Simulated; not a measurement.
Consider this model of amorphous B₅₀C₁₀H₂₀.

```
B5CH2
1.0
    8.18986    -0.20679     0.29105
   -0.20679     8.18697     0.13011
    0.29105     0.13011     8.09289
B C H
50 10 20
Cartesian
  5.80767   3.23517   0.37052
  2.60326   6.53577   6.36701
  4.37753   0.60972   4.46981
  7.45799   6.27746   1.64734
  1.09021   6.09612   6.99093
  6.76524   2.02159   3.14749
  2.97544   7.54985   4.83100
  1.11965   1.20305   5.74712
  7.89326   4.43603   1.84591
  7.42375   1.33232   1.66690
  5.73976   5.01421   6.15868
  6.27887   0.44177   0.51513
  7.51268   3.55842   7.38737
  2.43709   2.01324   2.20523
  5.53049   7.84090   5.20938
  7.63579   6.84001   3.26599
  6.92919   3.05031   1.75334
  7.32369   2.14614   8.26723
  4.01019   5.48798   6.47064
  5.71993   1.85317   7.49502
  6.08343   1.24354   4.54910
  7.89005   6.88114   6.98595
  0.95357   4.91339   2.82172
  7.17304   7.90913   4.57080
  2.00726   2.15667   3.89990
  6.33869   2.43507   5.92413
  0.86212   4.48179   7.64026
  3.31555   0.78615   5.73854
  2.49299   6.17386   0.95793
  7.28819   3.89574   3.51245
  1.05361   1.10713   1.37964
  4.43266   0.71731   0.69312
  8.12039   0.57012   3.03007
  3.09196   8.10858   8.16598
  6.35664   4.91352   7.72599
  1.75782   7.61172   3.57821
  2.20713   3.73331   2.84774
  4.94032   6.06592   5.04181
  0.83860   5.62505   0.74281
  7.87579   5.01740   6.71306
  3.63992   2.23951   4.56409
  0.55444   7.31435   8.21661
  7.62754   2.57680   4.62587
  2.24167   1.12315   7.02913
  3.97035   1.35272   7.24767
  6.00185   6.70028   3.92131
  7.04940   3.99091   5.52154
  4.21722   2.58886   0.51452
  4.79945   1.73396   3.21593
  6.00051   4.90543   4.29571
  6.09869   5.88745   0.75294
  0.87465   2.51626   4.92260
  3.58560   6.57950   7.71247
  3.35765   6.01202   5.05196
  0.80798   6.35770   3.50757
  1.54532   0.84729   2.93128
  8.01367   8.04339   5.94904
  1.50037   0.12767   0.24319
  3.96446   1.66457   1.84403
  7.06201   7.30044   8.40174
  4.65348   6.81762   7.80191
  1.74674   3.68572   7.53210
  7.56276   0.57383   6.36635
  4.47085   2.88519   3.65052
  5.31928   7.08637   3.00328
  5.24394   5.99661   1.43080
  1.19594   3.39165   5.49796
  1.74717   7.76296   4.93128
  3.88668   3.08864   5.37637
  0.73615   6.06266   4.56949
  3.04887   6.41534   1.99448
  1.52046   2.36744   1.25796
  5.60630   7.76845   6.40132
  2.79092   2.18902   7.42926
  5.00860   4.33078   3.94038
  3.36406   3.35563   0.20098
  3.32632   4.18394   2.73555
  2.85941   5.27823   4.42106
  5.63820   3.44087   1.62713
  3.84733   4.31757   6.64916
```

All values below come from PBE-D3(BJ), scalar-relativistic without spin-orbit coupling (plane waves to 420 eV, PAW). Neutral PBE cell, which sets pressure and energy: sampling: a 2×2×2 Γ-centred mesh; Fermi-Dirac width 0.05 eV; no spin polarisation.

The cell was made by melting and quenching with the CHGNet potential and then relaxed with DFT. The hot cell started wider than the set density and was brought back towards it in steps. It is the lowest in DFT energy of 2 quenches. It is a model cell: composition and starting density were chosen by hand, and all elements were melted together. The geometry includes D3(BJ) dispersion. A short ab initio anneal came between quench and relaxation. Its density started from a set value of 2.23 and ended at 2.09 g/cm³. The quench (nominally 610 K/ps over its main leg) was far faster than any real one, so the model tends to hold more defects than a real film. Values belong to this one cell and scatter from quench to quench. Volume and shape were free in the relaxation.

Give the pressure and the spacing of the highest filled and lowest empty levels.


| Property | Result |
|---|---|
| Pressure on a 2×2×2 Γ-centred mesh | 0.05 GPa |
| Largest Cartesian component of force and of stress on that mesh (the relaxation ran on one k-point at (1/4, 1/4, 1/4)) | 0.25 eV/Å and 0.2 GPa |
| Gap on a 2×2×2 Γ-centred mesh (PBE) | none: the highest filled band overlaps the lowest empty one by 0.41 eV, counting bands by the number of electrons |

At PBE and the zone centre, how localised are the states just below and above the Fermi level (participation number: the atoms over which a state spreads)?

The highest filled state is spread over 41.6 atoms' worth, largest on B28, with weights by element (charge in smoothed Voronoi cells) B 0.78, H 0.11, C 0.11. The lowest empty state is spread over 35.1 atoms' worth, largest on B26, with weights by element (charge in smoothed Voronoi cells) B 0.80, H 0.12, C 0.08.

On the 2×2×2 mesh, bands cross the Fermi energy, while a run at the zone centre alone leaves a gap of 0.20 eV: in so small a cell, the spacing depends strongly on the k-points. A closed spacing in one fast-quenched cell at PBE doesn't show the material to be a metal.

Cut-offs for bonds: B-B 2.08 Å, B-C 1.90 Å, B-H 1.42 Å, C-C 1.72 Å, C-H 1.32 Å, H-H 0.90 Å.
